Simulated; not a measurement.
Base system: BeS in the zinc blende structure (space group F-43m, No. 216; a = 4.869 Å). Axes: x, y, z lie along the cube axes.

Structures relaxed with r2SCAN/PAW, spin-orbit coupling left out.

Base:

Simulated powder pattern, Cu Kα1, λ = 1.54056 Å (kinematic, ideal powder, no thermal factors, no anomalous dispersion; the 8 strongest lines at most, above 2 %, up to 2θ = 90°):

```json
[
 {"2θ (°)": "31.81", "I/Imax (%)": "100", "hkl": "(111)"},
 {"2θ (°)": "36.89", "I/Imax (%)": "30", "hkl": "(200)"},
 {"2θ (°)": "53.17", "I/Imax (%)": "40", "hkl": "(220)"},
 {"2θ (°)": "63.30", "I/Imax (%)": "34", "hkl": "(311)"},
 {"2θ (°)": "66.47", "I/Imax (%)": "6.1", "hkl": "(222)"},
 {"2θ (°)": "78.52", "I/Imax (%)": "6.3", "hkl": "(400)"},
 {"2θ (°)": "87.20", "I/Imax (%)": "15", "hkl": "(331)"}
]
```

After one change:

Simulated powder pattern, Cu Kα1, λ = 1.54056 Å (kinematic, ideal powder, no thermal factors, no anomalous dispersion; the 8 strongest lines at most, above 2 %, up to 2θ = 90°):

| 2θ (°) | I/Imax (%) |
|---|---|
| 31.75 | 100 |
| 31.87 | 99 |
| 36.89 | 61 |
| 53.00 | 13 |
| 53.17 | 53 |
| 53.33 | 13 |
| 63.19 | 23 |
| 63.41 | 22 |

Question: Which change produced these results?
(A) tensor shear ε_xy = +1.14 %
(B) tensor shear ε_xy = +1.43 %
(C) tensor shear ε_xy = +1.71 %
(D) tensor shear ε_xy = +0.29 %

Answer: D, tensor shear ε_xy = +0.29 %. Its volume per atom is 14.43 Å³ against 14.43 Å³, and its space group is Imm2 (No. 44).

The cells carry an imposed strain or load. No phonon test of stability was made.
